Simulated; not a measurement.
A calculation on AlB2-type AlB₂ returned lattice constant a 2.989 Å, lattice parameter c 3.269 Å, cohesive energy 5.34 eV/atom.

For reference: lattice constant a 3.006 Å (measured, 300 K, no zero-point or thermal correction, Al-deficient sample, Al0.89B2; as tabulated in Loa et al. (2002), arXiv:cond-mat/0206051); lattice parameter c 3.255 Å (measured, 300 K, no zero-point or thermal correction, Al-deficient sample, Al0.89B2; as tabulated in Loa et al. (2002), arXiv:cond-mat/0206051).

Q: Which level of theory produced these numbers?
A. r²SCANh
B. B3LYP (VWN-RPA form)
C. PBE
D. LDA

A: A, r²SCANh

The others give: B3LYP (VWN-RPA form) 2.999 Å, 3.307 Å, 4.59 eV/atom; PBE 3.007 Å, 3.290 Å, 5.35 eV/atom; LDA 2.974 Å, 3.231 Å, 6.18 eV/atom.

Unless a cell is named, each level is at its own relaxed cell (B3LYP (VWN-RPA form) 8.59, LDA 8.25, PBE 8.59, r²SCANh 8.43 Å³/atom).

The program's density-functional and Hartree–Fock values are scalar-relativistic unless marked +SOC, with PAW data made under PBE.
